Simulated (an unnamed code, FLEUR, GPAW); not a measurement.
# LuBi₂ClO₄ (P4/mmm, 8 atoms in the cell) computed with different codes at matched settings

Self-consistent single point.

```
LuBi2ClO4
1.0
    3.85715     0.00000     0.00000
    0.00000     3.85715     0.00000
    0.00000     0.00000     9.01524
Lu Bi Cl O
1 2 1 4
Direct
  0.00000   0.00000   0.00000
  0.50000   0.50000   0.27571
  0.50000   0.50000   0.72429
  0.00000   0.00000   0.50000
  0.50000   0.00000   0.85157
  0.50000   0.00000   0.14843
  0.00000   0.50000   0.85157
  0.00000   0.50000   0.14843
```

Shared settings, as the unnamed code writes them: kpoints.mp_grid.grid = 1 1 1; scf.occupations.method = fixed. Potentials and cutoffs stand in the table.

| code | model | largest force (eV/Å) | cutoff |
|---|---|---|---|
| FLEUR | LDA (Perdew-Zunger), all-electron FLAPW (FLEUR), scalar-relativistic valence | 3.615 | Kmax 4.2 1/bohr |
| GPAW | LDA (Perdew-Wang 92), GPAW PAW datasets LDA (gpaw-data 1.0.1) | 3.542 | 950 eV |
| unnamed code | LDA (PW92), default PAW files made with PBE | 3.484 | default |

Size of the force on each atom (eV/Å): Sizes of forces hide their directions.

```tsv
code	Lu1	Bi2	Bi3	Cl4	O5	O6	O7	O8
FLEUR	0.000	3.615	3.615	0.000	1.487	1.487	1.487	1.487
GPAW	0.000	3.542	3.542	0.000	1.497	1.497	1.497	1.497
unnamed code	0.000	3.484	3.484	0.000	1.438	1.438	1.438	1.438
```

On the unnamed code's run: spin-orbit coupling is off.

The spread over the programs that give each value: largest force within 0.131 eV/Å.

FLEUR treats all electrons, but the usual bases taken here (sphere radii, linearisation, local orbitals, empty states) were not tested for convergence, so the values are no reference for the others. In the force vectors, FLEUR (by 0.101) lies more than 0.08 eV/Å from the median of the plane-wave programs.

On the base mesh (7 7 3) the same programs gave: the unnamed code largest force 0.673 eV/Å, pressure -7.21 GPa, gap on the mesh 1.251 eV.

The single k-point is far from converged here: the table compares the programs at equal settings, and its large forces come mostly from the mesh, not from the structure.

The starting cell comes from a database of computed structures (which also holds hypothetical and non-ambient phases and stackings), without a prior relaxation at this level.

Left out of this page: CP2K (on another mesh).

Keys are those of the unnamed code.
